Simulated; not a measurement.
**ZnAu, response to strain**

Take ZnAu in the CsCl type structure (space group Pm-3m, No. 221; relaxed with 0.1 eV smearing) as the base.

```
ZnAu
1.0
    3.18677     0.00000     0.00000
    0.00000     3.18677     0.00000
    0.00000     0.00000     3.18677
Zn Au
1 1
Direct
  0.50000   0.50000   0.50000
  0.00000   0.00000   0.00000
```

Cartesian axes are those of the cell as printed.

Strains are applied to the cell and any free atomic positions relax; under biaxial strain the out-of-plane vector relaxes too.

Computed with PBE, spin-orbit coupling left out.

Notes on the quantities. energy relative to the base: free energy F.

| biaxial strain, plane normal [111], relaxed out of plane (%) | energy relative to the base (meV/atom) |
|---|---|
| 0 | 0.0 |
| 0.42 | 0.3 |
| 0.83 | ? |
| 1.25 | 2.8 |
| 1.67 | 5.0 |
| 2.08 | 7.7 |
| 2.5 | 10.9 |

Task: Fit ΔE = Aε² + Bε³ (ε in %) to the rows shown and predict the withheld row.

Result: Least squares on the printed values gives A = 1.88 and B = -0.054 meV/atom (largest residual 0.0 meV/atom); this predicts 1.3 meV/atom, and the run gives 1.3 meV/atom, in agreement.

Whether these cells are dynamically stable was not tested.
